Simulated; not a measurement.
# Sb_S (monolayer 1H MoS2 host)

Level of theory: PBE, PAW (plane waves to 420 eV). Details: 48-site cell; 3×3×1 Γ-centred k-points; start: the S site; no spin–orbit coupling; energies good to tenths of an eV.

Neighbours after relaxation, in Å: of the Sb atom: Mo 2.79, Mo 2.82, Mo 2.83.

```
charge  moment (μB)  largest move off a lattice site (Å)
------  -----------  -----------------------------------
0               1.0                                 0.55
```

All states together cost around 2.7 core-hours (rough).
